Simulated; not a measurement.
The parent structure is CdSe in the zinc blende structure (space group F-43m, No. 216; a = 6.1333 Å). Axes: x, y, z lie along the cube axes.

Method: r2SCAN, no SOC.

One change was made to it. Results:

| quantity | base | after |
|---|---|---|
| energy relative to the base (free energy F) | 0 meV/atom | +1.3 meV/atom |
| band gap | 1.04 eV | 1.00 eV |
| electron mass (principal values) | 0.093 mₑ (at Γ) | 0.091 mₑ (at Γ) |

**Question.** Name the change that was made.
A) isotropic strain +1.24 %
B) uniaxial strain ε_zz = +0.70 %
C) uniaxial stress, 2 GPa compression along x
D) strain tensor (xx, yy, zz, yz, xz, xy) = (−0.85, +0.12, −1.99, +0.73, +0.26, −0.49) %
E) isotropic strain +0.56 %

**Answer.** E, isotropic strain +0.56 %. For comparison, the electron mass in the other runs: strain tensor (xx, yy, zz, yz, xz, xy) = (−0.85, +0.12, −1.99, +0.73, +0.26, −0.49) % gives 0.096 mₑ (at Γ); uniaxial strain ε_zz = +0.70 % gives 0.092 mₑ (at Γ); uniaxial stress, 2 GPa compression along x gives 0.078, 0.095, 0.095 mₑ (at Γ); isotropic strain +1.24 % gives 0.089 mₑ (at Γ).

Masses are band curvatures over ±0.01 Å⁻¹ around the edge. One number stands for values within 4 % of each other. Beyond what the load breaks, stability against distortions was not tested.
